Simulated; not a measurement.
Surface energy of faces of hcp Lu in PBE and in LDA, in the program (plane waves, PAW). Symmetric slabs relaxed with PBE from ideal cuts in 1x1 cells (the lowest computed cut and spin start of each face; real faces may reconstruct in larger cells); LDA values are single points on them, with the bulk at the same level. No spin-orbit coupling, no U.

```
face     PBE (J/m²)  LDA (J/m²)
-------  ----------  ----------
(0001)         1.15        1.32
(10-10)        1.08        1.22
(10-11)        1.11        1.25
(10-12)        1.14        1.33
(10-13)        1.19        1.37
(11-20)        1.13           ?
(11-21)        1.25        1.43
(11-22)        1.21        1.36
(11-23)        1.21        1.39
```

Fit a straight line y = a·x + b by least squares to the 8 complete rows (x: PBE (J/m²); y: LDA (J/m²)).

the means are x̄ = 1.1675 and ȳ = 1.3337; Σ(x − x̄)² = 0.022950 and Σ(x − x̄)(y − ȳ) = 0.027375, so a = 1.193 and b = ȳ − a·x̄ = -0.059. The largest residual is 0.029.

What does the line predict for the withheld row, (11-20), and what did the calculation give?

the line gives 1.29; the calculation gave 1.32, a miss of 0.03, of the size of the fitted rows' scatter and rounding.

The program is a first-principles code.
